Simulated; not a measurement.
## Zinc-blende NaCl (model structure): properties by level of theory

| level (code) | lattice parameter a (Å) | formation enthalpy (eV/atom) |
|---|---|---|
| PBEsol | 6.179 | … |
| rVV10 | 6.158 | … |
| r²SCAN | 6.176 | -1.985 |
| HSE06 | 6.215 | … |

Q: What belongs in the gaps?

A: 
- PBEsol, formation enthalpy (eV/atom): -1.756
- rVV10, formation enthalpy (eV/atom): -1.898
- HSE06, formation enthalpy (eV/atom): -1.869

Caveats: exact exchange on metals is sensitive to the k mesh and can open a false gap (HSE06). The program's density-functional and Hartree–Fock values are scalar-relativistic unless marked +SOC, with PAW data made under PBE.

Computed values are for the static lattice.

A model structure was made by putting elements into a prototype or built by hand; it is no filed structure, need not be a known phase, and can be a saddle point held by its symmetry.
